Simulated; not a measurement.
# Migration barriers: interstitial O in ferroelectric LiNbO3, charge state -2

System: interstitial O in ferroelectric LiNbO3 (charge state -2). Method: PBE, PAW (plane waves to 420 eV).

Settings: 120 host sites, the relaxed PBE lattice, the Γ point alone, smearing 0.01 eV, spin-restricted, no image-charge correction. No zero-point or tunnelling terms. The charge state is imposed; whether it is stable for some Fermi level was not computed. Sites that were not tried may lie lower.

Barriers: single points on a 2×2×2 k-point mesh shifted by half a step along c at the bands' geometries.

| Route | Start site over the lowest site run (eV) | Hop (Å) | Forward barrier (eV) | Backward barrier (eV) | Neighbours at the start | Neighbours at the saddle | Saddle order | Forward, on the band's own sampling (eV) |
|---|---|---|---|---|---|---|---|---|
| several atoms move together, O the farthest | 0.00 | 1.25 | 0.62 | 0.62 | Li at 1.93, Li at 2.47; Nb at 1.99, Nb at 2.02; O at 2.25, O at 2.26, O at 2.40 Å | Li at 1.97, Li at 2.06; Nb at 1.94; O at 2.35, O at 2.45, O at 2.50 Å | not checked | 0.62 |

Paths come from CI-NEB runs.   A further band (several atoms move together, O the farthest, 1.87 Å) gave 0.62 eV forward on its own sampling, 0.62 eV above the lowest site run, but a shoulder points to a second hump between its images, so it is not taken as a result. A further band (several atoms move together, O the farthest, 1.80 Å) gave 0.22 eV forward on its own sampling, 0.59 eV above the lowest site run, but the program raised a warning about an end point of the band, so it is not taken as a result.
